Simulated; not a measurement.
**Defect calculation: N interstitial in TaP (I4_1md)**

All values below come from PBE, PAW (plane waves to 420 eV). Set-up: 72-site cell; 4×4×3 shifted k-points; start: void with 3P nearest; no spin–orbit coupling; finite-size errors of tenths of an eV; the relaxation kept the symmetry of the starting site; relaxed from one start, so a lower configuration may exist; flagged in the runs: a host that isn't quite at rest in this cell.

Neighbours after relaxation, in Å: of the N atom: Ta 1.94, Ta 2.01, Ta 2.01, P 2.59, P 2.59, P 2.59, P 2.59.

The name describes the start; the neighbours show where the atoms ended.

```
charge         moment (μB)  largest move off a lattice site (Å)
------  ------------------  -----------------------------------
0       not spin-polarised                                 0.14
```

Flagged in the runs: a host that isn't quite at rest in this cell.
